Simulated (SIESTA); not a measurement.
Worked example: self-consistent single point of ZrH₂ (I4/mmm, 3 atoms in the cell) in SIESTA.

Computed with GGA PBEsol, numerical atomic orbitals DZP, PseudoDojo PBEsol standard norm-conserving potentials (rewritten from UPF to PSML) run with SIESTA.

```
CELL_PARAMETERS angstrom
     -1.75300     1.75300     2.22750
      1.75300    -1.75300     2.22750
      1.75300     1.75300    -2.22750
ATOMIC_POSITIONS crystal
  H  0.75000 0.25000 0.50000
  H  0.25000 0.75000 0.50000
  Zr 0.00000 0.00000 0.00000
```

Reference input (self-consistent single point, DFT, GGA PBEsol, numerical atomic orbitals DZP, PseudoDojo PBEsol standard norm-conserving potentials (rewritten from UPF to PSML)): XC.functional = GGA; XC.authors = PBEsol; potentials = PseudoDojo PBEsol standard; PAO.BasisSize = DZP; PAO.EnergyShift = 0.01 Ry; MeshCutoff = 400 Ry; kgrid.MonkhorstPack = 9 9 9; OccupationFunction = FD; ElectronicTemperature = 1160.45 K; MaxSCFIterations = 150; SCF.Mixer.Method = Broyden; SCF.Mixer.Weight = 0.2. This run's input differs from it in these lines:

```diff
@@ -33,3 +33,4 @@
 %endblock kgrid.MonkhorstPack
-OccupationFunction           FD
+OccupationFunction           MP
+OccupationMPOrder            0
 ElectronicTemperature        1160.45 K
```

Output, abridged:

```
        iscf     Eharris(eV)        E_KS(eV)     FreeEng(eV)     dDmax    Ef(eV) dHmax(eV)
   scf:    1    -1400.447598    -1408.464892    -1408.469388  1.814088 -4.544005  4.614024
   scf:    2    -1409.447111    -1408.980851    -1408.985309  0.079130 -4.780747  2.940376
   scf:    3    -1409.549078    -1409.350823    -1409.355196  0.131273 -5.238781  0.089523
   scf:    4    -1409.351089    -1409.350985    -1409.355357  0.002940 -5.225042  0.052616
   scf:    5    -1409.351253    -1409.351134    -1409.355511  0.004292 -5.211198  0.007702
   [... 6 lines left out ...]
   scf:   12    -1409.351131    -1409.351131    -1409.355514  0.000019 -5.211584  0.000258
   scf:   13    -1409.351130    -1409.351131    -1409.355514  0.000015 -5.211562  0.000201
   scf:   14    -1409.351130    -1409.351130    -1409.355514  0.000012 -5.211545  0.000156
   scf:   15    -1409.351130    -1409.351130    -1409.355514  0.000010 -5.211532  0.000121
SCF Convergence by DM+H criterion
max |DM_out - DM_in|         :     0.0000095286
max |H_out - H_in|      (eV) :     0.0001212415
SCF cycle converged after 15 iterations

Using DM_out to compute the final energy and forces

siesta: E_KS(eV) =            -1409.3511

siesta: E_KS - E_eggbox =     -1409.3511

siesta: Atomic forces (eV/Ang):
     1    0.000076   -0.000076   -0.000000
     2   -0.000076    0.000076   -0.000000
     3    0.000000    0.000000    0.000000
   Tot   -0.000000   -0.000000   -0.000000
   Max    0.000076
   Res    0.000051    sqrt( Sum f_i^2 / 3N )
   Max    0.000076    constrained

Stress tensor Voigt[x,y,z,yz,xz,xy] (kbar):       45.06       45.06       48.94        0.05        0.05       -0.06
(Free)E + p*V (eV/cell)    -1410.1476
Target enthalpy (eV/cell)    -1409.3555

   [... lines left out ...]
siesta: FreeEng =     -1409.355514
siesta: Cell volume =         27.380510 Ang**3
siesta:         -46.34884205        -46.34363085  kBar
   [... lines left out ...]
   3 11.611   1.884   0.203   0.200   1.913   1.911   1.913   0.327   0.350
              0.327   0.650   0.443   0.568   0.443   0.329   0.011   0.064

             -0.040   0.064   0.050

mulliken: Qtot =       14.000

Mulliken Atomic Populations:
Atom #   charge [q] valence [e]  Species
     1    -0.194449    1.194449  H
     2    -0.194449    1.194449  H
     3     0.388898   11.611102  Zr
 Total    -0.000000
```

The run converged in 15 iterations. Against the reference run the free energy rises by 3.7 meV/atom and the pressure moves little (-4.56 to -4.63 GPa).

The starting cell comes from a database of published, mostly measured structures (it also holds non-ambient and calculated ones), without a prior relaxation at this level. Values carry the incompleteness of an atom-centred basis. With a pressure of about -5 GPa the cell is away from its equilibrium volume at this level.

Cost on one core of a shared machine: roughly 40 s.
